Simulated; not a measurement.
Input:

```xyz
2
Lattice="0.0000 2.5617 2.4282 2.4282 0.0000 2.4282 2.4282 2.5617 0.0000" Properties=species:S:1:pos:R:3 pbc="T T T"
N      0.0000     0.0000     0.0000
Y      2.4282     2.5617     2.4282
```

No spin polarisation.

Computed with PBEsol, without spin-orbit coupling, earlier PAW set. Γ-centred 12×12×12 mesh, Fermi–Dirac width 0.05 eV.

Q: Predict the stress and band gap.

A: 
- Stress (xx, yy, zz, yz, xz, xy; compression positive) = (-4.07, -13.66, -4.07, 0.00, 0.00, 0.00) GPa
- Band gap = 0.07 eV

The cells carry an imposed strain or load. Stability against distortions was not tested. The cell was made from YN in the rock salt structure (space group Fm-3m, No. 225) by this change: uniaxial strain ε_yy = +5.50 %. A zero or small gap of YN can be the functional's error rather than a property of the material.
